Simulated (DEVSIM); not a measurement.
Device: Ru/ZrO2/p-Ge capacitor, at 300 K.

```csv
layer (left to right),material,thickness (nm),Na (cm⁻³)
1,ZrO2,4.60,-
2,Ge,4100,2.1e16
```

Metal gate on the left, work function 4.7 eV. Fixed charge at the semiconductor interface 0 cm⁻² (in units of +e); no interface traps.

This is a model device: material constants are rounded textbook-type values typed into the input, and sizes, dopings and lifetimes were drawn at random. Values at 300 K.

```tsv
parameter	ZrO2	Ge
gap (eV)	5.7	0.664
affinity (eV)	2.6	4
permittivity	25	16
Nc (cm⁻³)	-	1.04e19
Nv (cm⁻³)	-	6e18
```

Model (solved in DEVSIM): 1D Poisson equation in equilibrium, Boltzmann statistics, complete ionisation; no quantum confinement or tunnelling. Metal contacts follow the ideal Schottky-Mott rule: no Fermi-level pinning, no interface dipoles.

### Question
Give the band bending (positive: bands bend down) and minority sheet density.

### Answer

```
Vg (V)  ψs (V)  minority carriers (cm⁻²)
------  ------  ------------------------
0       -0.137                     < 1e8
0.15    -0.029                     < 1e8
0.3      0.112                     < 1e8
0.45     0.258                     3.8e8
0.6      0.403                    7.1e10
0.75     0.507                    1.4e12
```
